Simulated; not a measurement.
Cost and result by functional for the adsorption energy of N on monolayer 1H WS2, one in a 3x3 cell, started at the site 'top S', in the program (plane waves, PAW). Single points on the PBE structure, on one kind of machine; costs are rough ratios of the slab run's core time (references not counted) to the cheapest single point. r2SCAN's cost holds its higher cutoff (500 against 420 eV). Differences are taken against r2SCAN for comparison alone: no measured value is at hand, so the table doesn't rank accuracy. The points keep PBE's geometry, so the relaxation of a polaron and the settling of charge on one site are left out.

Set-up: 28 atoms; mesh 2x2x1; 0.01 eV smearing; dipole correction on; 1 atoms held, the rest relaxed; held to the part of the start's symmetry that mesh and held atoms allow; spin-polarised, ending with about 1.0 μB a cell; orders that need a larger cell were not tried, no spin-orbit, no U, no dispersion correction. At the end it is bonded to S. In PBE it is, or lies within 0.03 eV of, the lowest of the starts that converged. These notes are the PBE run's. r2SCAN: The program's check for a lower electronic state was not made. Adsorption energies are against ½ N2(g). A negative adsorption energy means that the adsorbate is more stable on the surface than in its reference.

| functional | relative cost | adsorption energy (eV) | less r2SCAN (eV) |
|---|---|---|---|
| RPBE | 1 | 4.10 | 0.14 |
| r2SCAN | 2 | 3.96 | 0.00 |
| PBE (the relaxed run's value) | – | 3.99 | 0.03 |

The values span 0.14 eV, while the single points' costs differ by a factor of roughly 2. Differences are of unrounded values.

The program is a quantum-chemistry and plane-wave code.
